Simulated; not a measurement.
Subject: the energy change from cell B to cell A (C taken out, in a slab cell with 50 atoms a plane). Reaction: cell B → cell A + C (graphite). A negative value means that the right-hand side lies lower.

Cell A: a layer of C (graphite, P6₃/mmc), 50 atoms, hexagonal cell of 12.32 Å (131.6 Å²), symmetry Cm within 0.02 Å, 2.5 Å thick under 15 Å of vacuum, in-plane vectors held at the crystal's; planes from bottom to top: C48 | C | Cl; C missing from the crystal's sites; added, foreign or displaced atoms, above the top plane: CCl bound through C to 2 C at 1.41 Å; spin state with PBE: net moment 0.8 μB a cell, k-point mesh 2×2×1.
```
CELL_PARAMETERS angstrom
     12.32495     0.00000     0.00000
     -6.16248    10.67372     0.00000
      0.00000     0.00000    17.45685
ATOMIC_POSITIONS crystal
  C  0.00360 0.00333 0.45762
  C  0.14017 0.07458 0.45594
  C  0.00404 0.20233 0.46291
  C  0.13778 0.27177 0.47073
  C  0.99942 0.40082 0.45632
  C  0.13184 0.46956 0.46411
  C  0.99804 0.60089 0.45140
  C  0.13139 0.66861 0.45400
  C  0.99916 0.80084 0.45253
  C  0.13306 0.86897 0.45100
  C  0.20211 0.00375 0.45125
  C  0.33499 0.06820 0.44876
  C  0.21339 0.21348 0.46038
  C  0.35017 0.27794 0.45318
  C  0.19709 0.40455 0.48167
  C  0.32124 0.47876 0.50842
  C  0.19755 0.60245 0.46129
  C  0.33044 0.66816 0.46411
  C  0.19911 0.80196 0.45140
  C  0.33295 0.86743 0.45136
  C  0.40096 0.00046 0.44911
  C  0.53426 0.06438 0.44972
  C  0.40415 0.20216 0.44803
  C  0.53696 0.26304 0.44608
  C  0.52206 0.44983 0.45318
  C  0.39545 0.60291 0.48167
  C  0.52823 0.66222 0.47073
  C  0.39918 0.80058 0.45632
  C  0.53254 0.86472 0.45872
  C  0.60055 0.99791 0.45444
  C  0.73451 0.06549 0.45586
  C  0.60227 0.19773 0.44743
  C  0.73562 0.26574 0.44972
  C  0.59784 0.39585 0.44803
  C  0.73180 0.46501 0.44876
  C  0.58652 0.58661 0.46038
  C  0.72542 0.65983 0.45594
  C  0.59767 0.79596 0.46291
  C  0.73197 0.86431 0.45903
  C  0.80099 0.99901 0.45776
  C  0.93569 0.06803 0.45903
  C  0.80209 0.19945 0.45444
  C  0.93528 0.26746 0.45872
  C  0.79954 0.39904 0.44911
  C  0.93257 0.46705 0.45136
  C  0.79625 0.59789 0.45125
  C  0.93103 0.66694 0.45100
  C  0.79667 0.79640 0.45762
  C  0.93278 0.86722 0.45578
  Cl 0.37161 0.42839 0.58659
```

Cell B: a layer of C (graphite, P6₃/mmc), 51 atoms, hexagonal cell of 12.32 Å (131.6 Å²), symmetry P3m1 within 0.02 Å, 2.8 Å thick under 15 Å of vacuum, in-plane vectors held at the crystal's; planes from bottom to top: C50 | Cl, its two faces unlike (dipole correction applied); added, foreign or displaced atoms, above the top plane: Cl with no bond to the solid, its nearest contact Cl···C 2.81 Å; spin state with PBE: net moment 0.8 μB a cell, k-point mesh 2×2×1.
```yaml
crystal:
  lattice:
    - [12.32495, 0.00000, 0.00000]
    - [-6.16248, 10.67372, 0.00000]
    - [0.00000, 0.00000, 17.51920]
  atoms:
    - { symbol: C, position: [0.00000, 0.99998, 0.45508] }
    - { symbol: C, position: [0.13340, 0.06668, 0.45499] }
    - { symbol: C, position: [0.00024, 0.20012, 0.45518] }
    - { symbol: C, position: [0.13341, 0.26670, 0.45513] }
    - { symbol: C, position: [0.00000, 0.40002, 0.45508] }
    - { symbol: C, position: [0.13340, 0.46672, 0.45499] }
    - { symbol: C, position: [0.00003, 0.60006, 0.45509] }
    - { symbol: C, position: [0.13331, 0.66669, 0.45509] }
    - { symbol: C, position: [0.00003, 0.79997, 0.45509] }
    - { symbol: C, position: [0.13331, 0.86662, 0.45509] }
    - { symbol: C, position: [0.20002, 0.00003, 0.45506] }
    - { symbol: C, position: [0.33328, 0.06668, 0.45499] }
    - { symbol: C, position: [0.20009, 0.19993, 0.45503] }
    - { symbol: C, position: [0.33312, 0.26623, 0.45545] }
    - { symbol: C, position: [0.20009, 0.40015, 0.45503] }
    - { symbol: C, position: [0.33312, 0.46688, 0.45545] }
    - { symbol: C, position: [0.20002, 0.59998, 0.45506] }
    - { symbol: C, position: [0.33328, 0.66660, 0.45499] }
    - { symbol: C, position: [0.19994, 0.79997, 0.45509] }
    - { symbol: C, position: [0.33336, 0.86668, 0.45509] }
    - { symbol: C, position: [0.39998, 0.99998, 0.45508] }
    - { symbol: C, position: [0.53325, 0.06665, 0.45519] }
    - { symbol: C, position: [0.39985, 0.19993, 0.45503] }
    - { symbol: C, position: [0.53330, 0.26670, 0.45513] }
    - { symbol: C, position: [0.40000, 0.40000, 0.45708] }
    - { symbol: C, position: [0.53377, 0.46688, 0.45545] }
    - { symbol: C, position: [0.39985, 0.59991, 0.45503] }
    - { symbol: C, position: [0.53330, 0.66659, 0.45513] }
    - { symbol: C, position: [0.39998, 0.80000, 0.45508] }
    - { symbol: C, position: [0.53325, 0.86660, 0.45519] }
    - { symbol: C, position: [0.59992, 0.99996, 0.45525] }
    - { symbol: C, position: [0.73333, 0.06667, 0.45528] }
    - { symbol: C, position: [0.59988, 0.20012, 0.45518] }
    - { symbol: C, position: [0.73335, 0.26675, 0.45519] }
    - { symbol: C, position: [0.60007, 0.40015, 0.45503] }
    - { symbol: C, position: [0.73332, 0.46672, 0.45499] }
    - { symbol: C, position: [0.60007, 0.59991, 0.45503] }
    - { symbol: C, position: [0.73332, 0.66660, 0.45499] }
    - { symbol: C, position: [0.59988, 0.79976, 0.45518] }
    - { symbol: C, position: [0.73335, 0.86660, 0.45519] }
    - { symbol: C, position: [0.80004, 0.99996, 0.45525] }
    - { symbol: C, position: [0.93340, 0.06665, 0.45519] }
    - { symbol: C, position: [0.80004, 0.20008, 0.45525] }
    - { symbol: C, position: [0.93340, 0.26675, 0.45519] }
    - { symbol: C, position: [0.80002, 0.40002, 0.45508] }
    - { symbol: C, position: [0.93332, 0.46664, 0.45509] }
    - { symbol: C, position: [0.79997, 0.59998, 0.45506] }
    - { symbol: C, position: [0.93338, 0.66669, 0.45509] }
    - { symbol: C, position: [0.80002, 0.80000, 0.45508] }
    - { symbol: C, position: [0.93332, 0.86668, 0.45509] }
    - { symbol: Cl, position: [0.40000, 0.40000, 0.61736] }
```

Reference: C (graphite, P6₃/mmc), 100 atoms in the cell, the relaxed perfect crystal repeated, atoms not moved again, k-point mesh 2×2×3 on the run's own vectors.

Computed with an electronic-structure code (plane waves, PAW), the program's default PAW set, cutoff 420 eV, 500 eV for r2SCAN. The structures are at rest with PBE+D3(BJ), within the held lattices; other levels are single points on them. HSE06 runs on coarser k-point meshes, mended by the PBE difference between the two meshes. Neutral cells; Fermi-Dirac smearing of at most 0.05 eV in the solids, energies taken to zero width. The lattices are those relaxed with PBE+D3(BJ), so at other levels the solids can be strained, which adds to the spread. Larger cells are relaxed from a start prepared with the learned potential CHGNet till forces fall under 0.03 eV/Å, which some starts already meet. A dispersion term (D3(BJ), or D4 for r2SCAN) was computed beside these levels and is taken off wherever the name lacks it. The PAW files were made for PBE and serve at the other functionals too. Space groups of crystals are read within 0.01 Å. Static lattices, no vibrational contributions. The structures are the rest points that the relaxations reached, not proven lowest. No search over spin orders was made beyond those shown. No correction for cell size. The state moves with the level: A has a net moment of 1.0 μB with r2SCAN and 0.8 μB with PBE. The state moves with the level: A has a net moment of 1.0 μB with r2SCAN+D4 and 0.8 μB with PBE. The state moves with the level: A has a net moment of 1.0 μB with HSE06 and 0.8 μB with PBE; B has a net moment of 1.0 μB with HSE06 and 0.8 μB with PBE. Cell A has symmetry Cm within 0.02 Å and got no random move, so less symmetric positions, which may lie lower, weren't tried. Cell B has symmetry P3m1 within 0.02 Å and got no random move, so less symmetric positions, which may lie lower, weren't tried.

Problem. Predict the value from r2SCAN+D4.

Solution. 5.82 eV, for cell B → cell A + C (graphite).

Problem. How does the value move with the functional?

Solution. 
```tsv
Functional	value (eV)	less r2SCAN+D4
PBE	5.52	-0.30
PBE+D3(BJ)	5.47	-0.35
r2SCAN	5.83	0.01
HSE06	6.09	0.27
```

The levels shown span 0.62 eV, from PBE+D3(BJ) (5.47) to HSE06 (6.09).

The program is an electronic-structure code.
